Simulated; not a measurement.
## MoSi2, element substitutions

The reference is MoSi2 (space group I4/mmm, No. 139; a = 3.190 Å, c = 7.821 Å).

Each row replaces one element on all its sites; cell and atoms are relaxed.

Calculations: PBEsol/PAW, spin-orbit coupling left out, earlier PAW set.

```tsv
variant	c/a ratio	shortest interatomic distance
base	2.451	258.0 pm
Mo → S	2.832	267.2 pm
Si → P	2.455	258.5 pm
Mo → C	3.233	223.0 pm
```

No phonon test of stability was made. As relaxed here, Si2S, MoP2 and Si2C are hypothetical phases, not in the database extracts checked. All final runs are without spin polarisation. Si2S and Si2C kept the space group but changed shape markedly on relaxing, and may have left the parent's structure type. MoP2 has a high density of states at the Fermi level and may be magnetic at this level.
